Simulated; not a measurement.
Band offsets of MgO less AlN at a (10-10) junction, both in the wurtzite type (MgO held in this type, which need not be the stable form) on the lattice of AlN, plain interfaces, from a 4/4 superlattice relaxed at PBE. Every level ran on that geometry; hybrids on coarser meshes.

Methods: PBE (plane waves to 420 eV, PAW); HSE06 (plane waves to 420 eV, PAW). Geometries and values that name no level are of the first. Spin–orbit coupling is left out; PBE gaps are too small against experiment. Its k-point mesh 8×5×1, Fermi–Dirac width 0.01 eV. HSE06 ran on meshes of its own (6×4×4, 5×4×1); its edges and gaps are taken over the mesh and over extra points off it, mostly where PBE has its edges.

| level | valence offset (eV) | conduction offset (eV) | alignment |
|---|---|---|---|
| PBE | -1.80 | – | – |
| HSE06 edges, PBE line-up | … | … | … |
| HSE06 | … | … | – |

### Question
What belongs in the gaps?

### Answer

- HSE06 edges, PBE line-up, valence offset (eV): -2.11
- HSE06 edges, PBE line-up, conduction offset (eV): -2.33
- HSE06 edges, PBE line-up, alignment: type II
- HSE06, valence offset (eV): -2.17
- HSE06, conduction offset (eV): -2.39

Against the last row, PBE's valence offset differs by +0.37 eV (PBE less that row).
